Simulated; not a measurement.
# Short convergence ladders for YbZn (Pm-3m, 2 atoms in the cell)

```
YbZn
1.0
    3.59371     0.00000     0.00000
    0.00000     3.59371     0.00000
    0.00000     0.00000     3.59371
Yb Zn
1 1
Direct
  0.00000   0.00000   0.00000
  0.50000   0.50000   0.50000
```

Base method: LDA (PW92), default PAW files made with PBE (plane waves).

Base settings: basis.ecutwfc = 420 eV; kpoints.mp_grid.grid = 9 9 9; hamiltonian.xc = lda; hamiltonian.pseudopotentials = {kind: paw} (the program's default PAW files); scf.occupations.method = fermi_dirac; scf.occupations.width = 0.1 eV.

**Zone-centre phonons against the cutoff**

In this ladder: phonons.method = dfpt.

The mesh stays at the base's, so the ladder's end is converged at best in this setting alone.

Frequencies are those of the unrelaxed cell, without the LO-TO term of polar crystals.

Only quantities that move along the ladder and can be compared are tabulated.

| basis.ecutwfc | highest zone-centre frequency (cm⁻¹) |
|---|---|
| 210 eV | 81.0 |
| 250 eV | 127.3 |
| 295 eV | 115.1 |
| 355 eV | 112.8 |
| 420 eV | 112.9 |
| 505 eV | 112.9 |
| 630 eV | 112.9 |

Coarsest basis.ecutwfc that holds the highest zone-centre frequency within 1 cm⁻¹ of the last step, with all finer ones: 355 eV; the step before is off by 2.1 cm⁻¹.

**The force threshold of a relaxation**

On YbZn (P4mm, 2 atoms in the cell): one atom moved by 0.15 angstrom.

In this ladder: relax = atoms.

The mesh stays at the base's, so the ladder's end is converged at best in this setting alone.

Only quantities that move along the ladder and can be compared are tabulated.

| relax.f_tol | largest force left (eV/Å) | relaxation steps |
|---|---|---|
| 0.2 eV/Å | 0.0254 | 2 |
| 0.1 eV/Å | 0.0254 | 2 |
| 0.05 eV/Å | 0.0254 | 3 |
| 0.03 eV/Å | 0.0254 | 3 |
| 0.02 eV/Å | 0.0000 | 3 |
| 0.005 eV/Å | 0.0000 | 3 |
| 0.001 eV/Å | 0.0000 | 4 |

Coarsest relax.f_tol that holds the largest force left within 0.02 eV/Å of the last step, with all finer ones: 0.02 eV/Å; the step before is off by 0.025 eV/Å.

On the base run: the starting cell comes from a database of computed structures (which also holds hypothetical and non-ambient phases and stackings), without a prior relaxation at this level. Its lattice was rescaled by up to half a per cent. Spin polarisation is off. In the base run, with a pressure of about -6 GPa the cell is away from its equilibrium volume at this level.

Keys are those of the program.
